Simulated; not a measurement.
Consider this model of liquid or glassy (it is in mid-quench) Si28Te28. The frame is taken from the quench, at a set temperature of 978 K (mean kinetic temperature of the ramp that ends there 982 K), run with the CHGNet potential and a short-range wall. The volume is set by the preparation, not predicted. It is a model cell: composition and starting density were chosen by hand, and all elements were melted together. Levels lie close to the Fermi energy in this frame, and no moments were tried. The stretch lasted under a few ps.

```
SiTe
1.0
   11.63562     0.00000     0.00000
    0.00000    11.63562     0.00000
    0.00000     0.00000    11.63562
Si Te
28 28
Direct
  0.25880   0.46903   0.59011
  0.35258   0.65662   0.67146
  0.43116   0.21873   0.23465
  0.93569   0.88349   0.16126
  0.89660   0.69715   0.44869
  0.34761   0.54337   0.91331
  0.02161   0.18458   0.92417
  0.22204   0.43741   0.81590
  0.57755   0.86155   0.78290
  0.77137   0.99353   0.07814
  0.54087   0.62667   0.73202
  0.71685   0.15939   0.80404
  0.67067   0.68345   0.87624
  0.75674   0.36165   0.61530
  0.89399   0.23965   0.37708
  0.59153   0.76157   0.04278
  0.05738   0.25400   0.50365
  0.77789   0.81996   0.32578
  0.61857   0.05203   0.23148
  0.11759   0.01985   0.30823
  0.92261   0.09079   0.23385
  0.33781   0.45870   0.20379
  0.56422   0.78963   0.57570
  0.04927   0.43475   0.36799
  0.68730   0.26369   0.45021
  0.87205   0.16101   0.04618
  0.84808   0.42318   0.31618
  0.69597   0.35627   0.86350
  0.13137   0.00554   0.83257
  0.34208   0.71549   0.46403
  0.83500   0.86815   0.89619
  0.79084   0.68701   0.15656
  0.71125   0.52429   0.47001
  0.55861   0.79641   0.36021
  0.84890   0.53106   0.83805
  0.47368   0.36575   0.42560
  0.37240   0.78099   0.95442
  0.34705   0.30698   0.04853
  0.78862   0.75915   0.64464
  0.01902   0.87853   0.46052
  0.41471   0.97033   0.60869
  0.10785   0.22901   0.24690
  0.12518   0.55708   0.17391
  0.15531   0.82086   0.14555
  0.51496   0.07369   0.85396
  0.70242   0.28594   0.07914
  0.49494   0.41996   0.77409
  0.41789   0.99874   0.18525
  0.07674   0.38841   0.97838
  0.07427   0.56864   0.54800
  0.22285   0.08933   0.48673
  0.94600   0.15171   0.73123
  0.70185   0.10022   0.60001
  0.23760   0.25504   0.68264
  0.19573   0.67592   0.81559
  0.53271   0.56121   0.13648
```

Computed with PBE-D3(BJ), scalar-relativistic without spin-orbit coupling, PAW (unnamed code default set, large-core Te) (plane waves to 420 eV). Sampling: one k-point at (1/4, 1/4, 1/4); Fermi-Dirac width 0.1 eV; no spin polarisation. One k-point is coarse where levels lie close to the Fermi energy, as here: forces can move by some tenths of an eV/Å on a denser mesh.

**Question.** What static pressure (without the ions' kinetic part) does the frame have on this sampling and cutoff?

**Answer.** 0.40 GPa

**Question.** Which atoms bear the largest forces, and how large is the r.m.s. force component?

**Answer.** Si6 (2.48 eV/Å along [0.72, 0.15, 0.68]), Te55 (2.23 eV/Å along [-0.90, 0.40, -0.19]), Si20 (2.07 eV/Å along [-0.26, -0.86, -0.44]), Si8 (1.99 eV/Å along [-0.65, -0.52, -0.55]), Te52 (1.92 eV/Å along [-0.32, 0.00, -0.95]), Te53 (1.66 eV/Å along [-0.15, -0.64, -0.75]), Si15 (1.57 eV/Å along [-0.73, -0.67, 0.10]), Si1 (1.54 eV/Å along [0.91, -0.15, 0.39]). The r.m.s. component is 0.64 eV/Å.
